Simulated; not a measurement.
Start of a relaxation of (Sr,Ba)TiO3 alloy cell BaSrTi2O6 (perovskite start), prepared with a machine-learned potential:

```xyz
40
Lattice="8.0106 0.0105 0.0064 0.0104 8.0732 0.0070 0.0064 0.0071 7.9876" Properties=species:S:1:pos:R:3 pbc="T T T"
Ba    -0.0104    -0.0525    -0.0133
Sr    -0.0310    -0.0815     3.9714
Ba    -0.0062     3.9826    -0.0079
Sr    -0.0295     3.9558     3.9731
Ba     3.9937    -0.0475    -0.0112
Sr     3.9740    -0.0776     3.9733
Ba     4.0025     3.9888    -0.0056
Sr     3.9792     3.9643     3.9759
Ti     1.9596     1.9310     2.0007
Ti     1.9692     1.9384     5.9078
Ti     1.9562     5.9680     2.0030
Ti     1.9754     5.9722     5.9120
Ti     5.9632     1.9342     2.0061
Ti     5.9748     1.9421     5.9124
Ti     5.9615     5.9730     2.0161
Ti     5.9823     5.9781     5.9231
O      2.0444     2.0486     0.0545
O      2.0747     2.0970     4.0245
O      2.0496     6.0817     0.0540
O      2.0793     6.1310     4.0279
O      6.0475     2.0488     0.0576
O      6.0800     2.0980     4.0267
O      6.0539     6.0888     0.0537
O      6.0901     6.1350     4.0283
O      2.0491     0.0689     2.0952
O      2.0522     0.0758     5.9382
O      2.0524     4.1072     2.0999
O      2.0613     4.1113     5.9439
O      6.0524     0.0730     2.0979
O      6.0602     0.0794     5.9398
O      6.0565     4.1111     2.1044
O      6.0662     4.1155     5.9429
O      0.0703     2.0531     2.0945
O      0.0730     2.0682     5.9482
O      0.0775     6.0887     2.0938
O      0.0783     6.1053     5.9519
O      4.0744     2.0583     2.0982
O      4.0793     2.0746     5.9527
O      4.0824     6.0938     2.1002
O      4.0851     6.1083     5.9516
```

The numbers are results of PBE (plane waves to 420 eV, PAW), not measurements. Scalar-relativistic, without spin–orbit coupling; the runs are not spin-polarised. Its k-point mesh 3×3×3, Fermi–Dirac width 0.01 eV.

Held fixed: nothing of the cell; free forces relaxed under 0.03 eV/Å.

Q: What does it relax into, and how much energy is released?

A: The energy falls by 0.045 eV, and the end has space group P1.

```xyz
40
Lattice="7.9986 0.0167 0.0157 0.0168 8.0205 0.0177 0.0156 0.0175 7.9988" Properties=species:S:1:pos:R:3 pbc="T T T"
Ba    -0.0085    -0.0323    -0.0262
Sr    -0.0300    -0.0576     3.9561
Ba    -0.0001     3.9780    -0.0174
Sr    -0.0216     3.9527     3.9650
Ba     3.9908    -0.0239    -0.0184
Sr     3.9693    -0.0492     3.9640
Ba     3.9992     3.9863    -0.0096
Sr     3.9777     3.9610     3.9728
Ti     1.9499     1.9281     1.9822
Ti     1.9654     1.9449     5.8944
Ti     1.9583     5.9384     1.9910
Ti     1.9738     5.9551     5.9032
Ti     5.9492     1.9365     1.9900
Ti     5.9647     1.9533     5.9023
Ti     5.9576     5.9467     1.9988
Ti     5.9731     5.9635     5.9110
O      2.0436     2.0294     0.0830
O      2.0792     2.0697     4.0467
O      2.0521     6.0396     0.0919
O      2.0874     6.0800     4.0555
O      6.0429     2.0377     0.0909
O      6.0784     2.0781     4.0545
O      6.0512     6.0480     0.0998
O      6.0870     6.0883     4.0634
O      2.0502     0.0611     2.1044
O      2.0644     0.0733     5.9728
O      2.0585     4.0714     2.1133
O      2.0728     4.0835     5.9817
O      6.0494     0.0695     2.1124
O      6.0637     0.0817     5.9807
O      6.0578     4.0797     2.1212
O      6.0721     4.0919     5.9895
O      0.0760     2.0391     2.1051
O      0.0868     2.0552     5.9768
O      0.0844     6.0494     2.1137
O      0.0952     6.0653     5.9858
O      4.0753     2.0475     2.1128
O      4.0861     2.0635     5.9847
O      4.0837     6.0577     2.1218
O      4.0945     6.0737     5.9935
```
